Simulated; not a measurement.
Output of an unnamed-code run (abridged):

```
WARN the atoms were moved onto the symmetric positions of the space group found under crystal.symmetry.tolerance 1.0e-5 (fractional …
WARN basis.ecutwfc = 420 eV, the default
WARN dft: RAYON_NUM_THREADS=1 ignored (pool sized by the plan → 1); use --threads N
Pseudopotentials: kind: paw
Pseudopotential: Pt, paw, valence charge 18
Crystal: 20 atoms, lattice volume = 696.566 Å³
Basis set: ecut = 420 eV, 13679 PW (Γ), exchange–correlation on 80×80×360 points (8 copies of the dense FFT grid, shifted against one another)
Bands: 216, of which v1, the nominal top of the filled ones, is band 180 counted from 1 (179 counted from 0)
Symmetry: 48 space group operations
Space group: P-3m1 (ITA 164), of the structure as read, at distance tolerance 8.9e-5 Å
k-points: 7 of 36
Initial density: superposition of atomic densities (neutral atoms: chi_scale 0, normalization atom)
Initial wavefunctions: pseudopotential atomic-orbital guess
Eigensolver: davidson
Functional: x = pbe(κ = 0.804, μ = 0.2195149727645171), c = pbe(β = 0.06672455060314922)
SCF iter   1: F=—  HF=-250495.671245 eV  |F-HF|=—  |Δ(HF+E_count)|=         —  Δρ=5.87e-2  dr2=3.43e1  ethr=3.10e-3  ⟨swp⟩=6.9  Hψ=5724  notcnv=0
all-band conjugate gradients solve this SCF's bands
preconditioner: auto → LDOS
SCF iter   2: F=—  HF=-250493.574825 eV  |F-HF|=—  |Δ(HF+E_count)|=    2.10e0  S|Δr|=    0.00e0  Δρ=4.59e-2  dr2=2.21e1  ethr=3.10e-3  ⟨swp⟩=3.0  Hψ=3325  notcnv=0  defer=131
SCF iter   3: F=—  HF=-250489.011628 eV  |F-HF|=—  |Δ(HF+E_count)|=    4.56e0  S|Δr|=    0.00e0  Δρ=9.89e-3  dr2=3.18e0  ethr=3.10e-3  ⟨swp⟩=2.0  Hψ=2844  notcnv=0  defer=143
SCF iter   4: F=—  HF=-250488.920696 eV  |F-HF|=—  |Δ(HF+E_count)|=   9.09e-2  S|Δr|=    0.00e0  Δρ=5.10e-3  dr2=9.46e-1  ethr=8.82e-4  ⟨swp⟩=2.0  Hψ=2416  notcnv=0  defer=141
SCF iter   5: F=—  HF=-250488.816402 eV  |F-HF|=—  |Δ(HF+E_count)|=   1.04e-1  S|Δr|=    0.00e0  Δρ=2.07e-3  dr2=9.36e-2  ethr=2.63e-4  ⟨swp⟩=2.0  Hψ=2061  notcnv=0  defer=141
SCF iter   6: F=—  HF=-250488.807353 eV  |F-HF|=—  |Δ(HF+E_count)|=   9.05e-3  S|Δr|=    0.00e0  Δρ=6.15e-4  dr2=4.61e-3  ethr=2.60e-5  ⟨swp⟩=2.0  Hψ=2097  notcnv=0  defer=141
SCF iter   7: F=—  HF=-250488.807253 eV  |F-HF|=—  |Δ(HF+E_count)|=   1.00e-4  S|Δr|=    0.00e0  Δρ=2.68e-4  dr2=4.96e-4  ethr=1.28e-6  ⟨swp⟩=2.0  Hψ=1891  notcnv=0  defer=141
SCF iter   8: F=—  HF=-250488.807494 eV  |F-HF|=—  |Δ(HF+E_count)|=   2.42e-4  S|Δr|=    0.00e0  Δρ=1.35e-4  dr2=2.54e-4  ethr=1.38e-7  ⟨swp⟩=2.7  Hψ=2650  notcnv=0  defer=141
SCF iter   9: F=—  HF=-250488.807388 eV  |F-HF|=—  |Δ(HF+E_count)|=   1.06e-4  S|Δr|=    0.00e0  Δρ=5.01e-5  dr2=4.31e-5  ethr=7.06e-8  ⟨swp⟩=2.0  Hψ=2054  notcnv=0  defer=141
SCF iter  10: F=—  HF=-250488.807487 eV  |F-HF|=—  |Δ(HF+E_count)|=   9.92e-5  S|Δr|=    0.00e0  Δρ=7.30e-6  dr2=1.57e-6  ethr=1.20e-8  ⟨swp⟩=2.1  Hψ=2261  notcnv=0  defer=136
SCF iter  11: F=—  HF=-250488.807487 eV  |F-HF|=—  |Δ(HF+E_count)|=   3.20e-7  S|Δr|=    0.00e0  Δρ=3.06e-6  dr2=2.46e-7  ethr=4.37e-10  ⟨swp⟩=2.3  Hψ=2107  notcnv=0  defer=136
SCF iter  12: F=-250488.807487 eV  HF=-250488.807487 eV  |F-HF|=5.82e-11  |Δ(HF+E_count)|=   2.50e-9  S|Δr|=    0.00e0  Δρ=9.81e-7  dr2=1.27e-8  ethr=2.78e-11  ⟨swp⟩=14.6  Hψ=7116  notcnv=0
SCF 1 converged in 12 iterations: F = -250488.807487 eV  dr2 = 1.27e-8
SCF converged after 12 iterations
Stability not checked (fill_not_monotonic)
Free energy (F): -250488.807487 eV
Harris-Foulkes:  -250488.807487 eV  (|F-HF|=5.82e-11)
Internal energy: -250488.615002 eV  (E = F + TS)
E sigma→0 (E₀):  -250488.759366 eV
Entropy (-TS):   -0.192485 eV (-9.624 meV/atom)
Fermi energy:    6.849978 eV
Step filling:    the computed levels leave a gap of 0.0031 eV = 0.0 smearing widths
--- Per-component energies (eV) ---
  E_band       = -8366.307029
  E_kinetic    = 11904.299273
  E_local      = -570340.333680  (includes V_loc(G=0)·N_el)
  E_nonlocal   = 4075.170469
  E_hartree    = 278870.237912
  E_xc         = -4627.318243
  E_vxc        = -5400.905868  (∫ρ·V_xc dr)
  E_paw        = -189673.632645  (= ΣΔE_a)
  E_vpaw       = -6345.068523  (= ΣTr[D̂ρ^β])
  E_aug_tail   = 0.023516  (compensation charges beyond the density's cutoff)
  E_ewald      = 219302.938397
  E_smearing   = -0.192485  (= −TS)
  E_closure    = 0.000000  (closes the sum)
  Σ components = -250488.807487   (vs F -250488.807487, Δ=0.00e0)
--- Forces (eV/Å), atoms counted from 1 ---
  atom   1  Pt     0.00000000    -0.00000000    -0.07507100
  atom   2  Pt     0.00000000    -0.00000000    -0.07507100
  atom   3  Pt     0.00000000    -0.00000000    -0.07507100
  atom   4  Pt     0.00000000    -0.00000000    -0.07507100
  atom   5  Pt     0.00000000    -0.00000000     0.28218657
  atom   6  Pt     0.00000000    -0.00000000     0.28218657
  atom   7  Pt     0.00000000    -0.00000000     0.28218657
  atom   8  Pt     0.00000000    -0.00000000     0.28218657
  atom   9  Pt    -0.00000000    -0.00000000     0.00000000
  atom  10  Pt    -0.00000000     0.00000000    -0.00000000
  atom  11  Pt     0.00000000    -0.00000000     0.00000000
  atom  12  Pt     0.00000000     0.00000000    -0.00000000
  atom  13  Pt    -0.00000000     0.00000000    -0.28218657
  atom  14  Pt    -0.00000000     0.00000000    -0.28218657
  atom  15  Pt    -0.00000000     0.00000000    -0.28218657
  atom  16  Pt    -0.00000000     0.00000000    -0.28218657
  atom  17  Pt    -0.00000000     0.00000000     0.07507100
  atom  18  Pt    -0.00000000     0.00000000     0.07507100
  atom  19  Pt    -0.00000000     0.00000000     0.07507100
  atom  20  Pt    -0.00000000     0.00000000     0.07507100
  max |Σ_I F_I| component: 1.39e-16 eV/Å
--- Stress (GPa, compression-positive) ---
       -5.062392      -0.000000       0.000000
       -0.000000      -5.062392       0.000000
        0.000000       0.000000      -0.553052
  P = ⅓ Tr σ = -3.5593 GPa (-35.593 kbar)
  The stress holds the Pulay correction. Without it, at fixed plane waves, as pw.x and ABINIT print it: P = -3.5915 GPa
--- Band table (eV; the first three rows and the last of 7) ---
  k-point 0: bands = ["-91.6186", "-91.6014", "-91.6014", "-91.6014", "-91.5210", "-91.5199", "-91.5046", "-91.5046", "-91.5046", "-91.5045", "-91.5045", "-91.5045", "-91.0744", "-91.0744", "-91.0581", "-91.0581", "-91.0581", "-91.0581", "-91.0581", [...]
  k-point 1: bands = ["-91.6174", "-91.6026", "-91.6014", "-91.6014", "-91.5199", "-91.5189", "-91.5057", "-91.5055", "-91.5046", "-91.5046", "-91.5045", "-91.5045", "-91.0733", "-91.0733", "-91.0592", "-91.0592", "-91.0581", "-91.0581", "-91.0581", [...]
  k-point 2: bands = ["-91.6143", "-91.6057", "-91.6014", "-91.6014", "-91.5169", "-91.5161", "-91.5087", "-91.5084", "-91.5046", "-91.5046", "-91.5045", "-91.5045", "-91.0703", "-91.0703", "-91.0622", "-91.0622", "-91.0581", "-91.0581", "-91.0581", [...]
  k-point 6: bands = ["-91.6079", "-91.6079", "-91.6079", "-91.5993", "-91.5107", "-91.5107", "-91.5107", "-91.5103", "-91.5103", "-91.5103", "-91.5026", "-91.5026", "-91.0642", "-91.0642", "-91.0642", "-91.0642", "-91.0642", "-91.0642", "-91.0561", [...]
```

The structure:

```
CELL_PARAMETERS angstrom
      5.66010     0.00000     0.00000
      2.83005     4.90179     0.00000
      0.00000     0.00000    25.10630
ATOMIC_POSITIONS crystal
  Pt 0.83333 0.83333 0.31865
  Pt 0.33333 0.33333 0.31865
  Pt 0.83333 0.33333 0.31865
  Pt 0.33333 0.83333 0.31865
  Pt 0.50000 0.50000 0.40932
  Pt 0.00000 0.00000 0.40932
  Pt 0.50000 0.00000 0.40932
  Pt 0.00000 0.50000 0.40932
  Pt 0.16667 0.16667 0.50000
  Pt 0.66667 0.66667 0.50000
  Pt 0.16667 0.66667 0.50000
  Pt 0.66667 0.16667 0.50000
  Pt 0.83333 0.83333 0.59068
  Pt 0.33333 0.33333 0.59068
  Pt 0.83333 0.33333 0.59068
  Pt 0.33333 0.83333 0.59068
  Pt 0.50000 0.50000 0.68136
  Pt 0.00000 0.00000 0.68136
  Pt 0.50000 0.00000 0.68136
  Pt 0.00000 0.50000 0.68136
```

### Question
What input produced this log?

### Answer
Other spellings and defaults could give the same log, and not every line can be read from it. The input that was run (DFT, PBE, plane waves, PAW files):

Unnamed-code input:
```yaml
# Pt
crystal:
  lattice:
    - [5.660103, 0.000000, 0.000000]
    - [2.830051, 4.901793, 0.000000]
    - [0.000000, 0.000000, 25.106300]
  atoms:
    - { symbol: Pt, position: [0.833333, 0.833333, 0.318645] }
    - { symbol: Pt, position: [0.333333, 0.333333, 0.318645] }
    - { symbol: Pt, position: [0.833333, 0.333333, 0.318645] }
    - { symbol: Pt, position: [0.333333, 0.833333, 0.318645] }
    - { symbol: Pt, position: [0.500000, 0.500000, 0.409324] }
    - { symbol: Pt, position: [0.000000, 0.000000, 0.409324] }
    - { symbol: Pt, position: [0.500000, 0.000000, 0.409324] }
    - { symbol: Pt, position: [0.000000, 0.500000, 0.409324] }
    - { symbol: Pt, position: [0.166667, 0.166667, 0.500002] }
    - { symbol: Pt, position: [0.666667, 0.666667, 0.500002] }
    - { symbol: Pt, position: [0.166667, 0.666667, 0.500002] }
    - { symbol: Pt, position: [0.666667, 0.166667, 0.500002] }
    - { symbol: Pt, position: [0.833333, 0.833333, 0.590680] }
    - { symbol: Pt, position: [0.333333, 0.333333, 0.590680] }
    - { symbol: Pt, position: [0.833333, 0.333333, 0.590680] }
    - { symbol: Pt, position: [0.333333, 0.833333, 0.590680] }
    - { symbol: Pt, position: [0.500000, 0.500000, 0.681355] }
    - { symbol: Pt, position: [0.000000, 0.000000, 0.681355] }
    - { symbol: Pt, position: [0.500000, 0.000000, 0.681355] }
    - { symbol: Pt, position: [0.000000, 0.500000, 0.681355] }
kpoints:
  mp_grid: { grid: [6, 6, 1] }
hamiltonian:
  xc: pbe
  pseudopotentials: { paw: { folder: ./paw }, kind: paw }
scf:
  occupations: { method: methfessel_paxton, width: 0.272 eV }
output:
  forces: true
  eigenvalues: true
  stress: true
```

The starting cell comes from a database of computed structures (which also holds hypothetical and non-ambient phases and stackings), without a prior relaxation at this level. The slab is cut from that crystal, and its faces are unrelaxed. Its lattice was rescaled in the plane by a random factor within 2.5 % of one. Spin-orbit coupling is off. Spin polarisation is off.

The unnamed code is a quantum-chemistry and plane-wave program.
